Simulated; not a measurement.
A periodic cell of BN (wurtzite, the less common polytype) whose third vector is tilted, so that it holds one planar fault; atoms relaxed along the normal.

```xyz
48
Lattice="4.4246 0.0000 0.0000 0.0000 4.2246 0.0000 0.0000 1.7602 15.3272" Properties=species:S:1:pos:R:3 pbc="T T T"
B      0.0000     0.0054    14.6229
N      1.4749     0.5350    14.5908
B      1.4749     2.1176    14.6229
N      0.0000     2.6473    14.5908
B      2.2123     0.0054     0.7385
N      3.6871     0.5350     0.6861
B      3.6871     2.1176     0.7385
N      2.2123     2.6473     0.6861
B      0.0000     0.0054     1.9341
N      1.4749     0.5350     1.9875
B      1.4749     2.1176     1.9341
N      0.0000     2.6473     1.9875
B      2.2123     0.0054     3.2323
N      3.6871     0.5350     3.2108
B      3.6871     2.1176     3.2323
N      2.2123     2.6473     3.2108
B      0.0000     0.0054     4.4881
N      1.4749     0.5350     4.5007
B      1.4749     2.1176     4.4881
N      0.0000     2.6473     4.5007
B      2.2123     0.0054     5.7632
N      3.6871     0.5350     5.7585
B      3.6871     2.1176     5.7632
N      2.2123     2.6473     5.7585
B      0.0000     0.0054     7.0286
N      1.4749     0.5350     7.0327
B      1.4749     2.1176     7.0286
N      0.0000     2.6473     7.0327
B      2.2123     0.0054     8.2992
N      3.6871     0.5350     8.2981
B      3.6871     2.1176     8.2992
N      2.2123     2.6473     8.2981
B      0.0000     0.0054     9.5665
N      1.4749     0.5350     9.5697
B      1.4749     2.1176     9.5665
N      0.0000     2.6473     9.5697
B      2.2123     0.0054    10.8363
N      3.6871     0.5350    10.8342
B      3.6871     2.1176    10.8363
N      2.2123     2.6473    10.8342
B      0.0000     0.0054    12.1041
N      1.4749     0.5350    12.1086
B      1.4749     2.1176    12.1041
N      0.0000     2.6473    12.1086
B      2.2123     0.0054    13.3688
N      3.6871     0.5350    13.3655
B      3.6871     2.1176    13.3688
N      2.2123     2.6473    13.3655
```

k-points: Γ-centred 6×6×2 mesh; occupations: Fermi-Dirac, 0.050 eV; spin polarisation not allowed. Scalar-relativistic, no spin-orbit coupling.

Problem. By how much is the crystal slipped, and what fault energy does PBE give against the unslipped cell?

Solution. On the prismatic {11-20} plane the upper crystal moved by 5/12 of <0001>, a shift of (0.00, 1.76) Å; the fault energy is 8170 mJ/m² at the held height of the stack.
